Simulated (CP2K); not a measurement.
Input and output of a self-consistent single point for GeTe (R3m, 2 atoms in the cell) (CP2K).

Method: CP2K with LDA (Pade form), GPW, DZVP-MOLOPT-SR-GTH basis, GTH-PADE potentials (GTH_POTENTIALS).

```yaml
crystal:
  lattice:
    - [4.31825, 0.00000, 0.00000]
    - [2.36371, 3.61388, 0.00000]
    - [2.36372, 1.27839, 3.38021]
  atoms:
    - { symbol: Ge, position: [0.99223, 0.99223, 0.99223] }
    - { symbol: Te, position: [0.52878, 0.52878, 0.52878] }
```

Reference input (self-consistent single point, DFT PBE, GPW, DZVP-MOLOPT-SR-GTH basis, GTH-PBE potentials (GTH_POTENTIALS)): CUTOFF = 400 Ry; REL_CUTOFF = 40 Ry; KPOINTS/SCHEME = MONKHORST-PACK 10 10 10; GAMMA_CENTERED = T; XC_FUNCTIONAL = PBE; Ge/BASIS_SET = DZVP-MOLOPT-SR-GTH; Ge/POTENTIAL = GTH-PBE-q4; Te/BASIS_SET = DZVP-MOLOPT-SR-GTH; Te/POTENTIAL = GTH-PBE-q6; METHOD = GPW; EPS_DEFAULT = 1e-10; NGRIDS = 4. This run's input differs from it in these lines:

```diff
@@ -40,3 +40,3 @@
     &XC
-      &XC_FUNCTIONAL PBE
+      &XC_FUNCTIONAL PADE
       &END XC_FUNCTIONAL
@@ -71,3 +71,3 @@
       BASIS_SET DZVP-MOLOPT-SR-GTH
-      POTENTIAL GTH-PBE-q4
+      POTENTIAL GTH-PADE-q4
     &END KIND
@@ -75,3 +75,3 @@
       BASIS_SET DZVP-MOLOPT-SR-GTH
-      POTENTIAL GTH-PBE-q6
+      POTENTIAL GTH-PADE-q6
     &END KIND
```

Output, abridged:

```
 SCF WAVEFUNCTION OPTIMIZATION

  Step     Update method      Time    Convergence         Total energy    Change
     1 NoMix/Diag. 0.40E+00      -     0.50740124       -12.2926220367 -1.23E+01
     2 Broy./Diag. 0.40E+00      -     0.00466217       -12.2726981142  1.99E-02
     3 Broy./Diag. 0.40E+00      -     0.01308300       -12.2285474878  4.42E-02
     4 Broy./Diag. 0.40E+00      -     0.00035501       -12.2294966587 -9.49E-04
     5 Broy./Diag. 0.40E+00      -     0.00054613       -12.2249215657  4.58E-03
     6 Broy./Diag. 0.40E+00      -     0.00034064       -12.2256310748 -7.10E-04
   [... 2 lines left out ...]
     9 Broy./Diag. 0.40E+00      -     0.00000350       -12.2268462891 -6.73E-05
    10 Broy./Diag. 0.40E+00      -     0.00000546       -12.2268438631  2.43E-06
    11 Broy./Diag. 0.40E+00      -     0.00000259       -12.2268242639  1.96E-05
    12 Broy./Diag. 0.40E+00      -     0.00000084       -12.2268155865  8.68E-06
  *** SCF run converged in    12 steps ***

  Overlap energy of the core charge distribution:               0.00000000053419
  Self energy of the core charge distribution:                -26.01995116394162
  Core Hamiltonian energy:                                      5.44715643454543
  Hartree energy:                                              11.29287253434837
  Exchange-correlation energy:                                 -2.94689339200080

  Total energy:                                               -12.22681558651443

 ENERGY| Total FORCE_EVAL ( QS ) energy [hartree]            -12.226809398178249

 FORCES| Atomic forces [hartree/bohr]
 FORCES|   Atom     x               y               z               |f|
 FORCES|      1  5.02813399E-03  2.71941872E-03  1.87889545E-03   6.01727660E-03
   [... lines left out ...]

 STRESS| Analytical stress tensor [bar]
 STRESS|                        x                   y                   z
 STRESS|      x        3.36370352472E+03  -3.04378892976E+03  -2.10325264372E+03
 STRESS|      y       -3.04378892976E+03   7.34601784363E+03  -1.13722032701E+03
 STRESS|      z       -2.10325264372E+03  -1.13722032701E+03   8.20616970586E+03
 STRESS| 1/3 Trace                                             6.30529702474E+03
```

The run converged in 12 iterations. Against the reference run the pressure goes from 5.26 to 0.63 GPa, the largest force goes from 0.511 to 0.309 eV/Å and the gap on the mesh moves little (0.479 to 0.471 eV).

The starting cell comes from a database of computed structures (which also holds hypothetical and non-ambient phases and stackings), without a prior relaxation at this level. Its lattice was rescaled by a random factor within 2.5 % of one. Spin-orbit coupling is off. Values carry the incompleteness of an atom-centred basis.
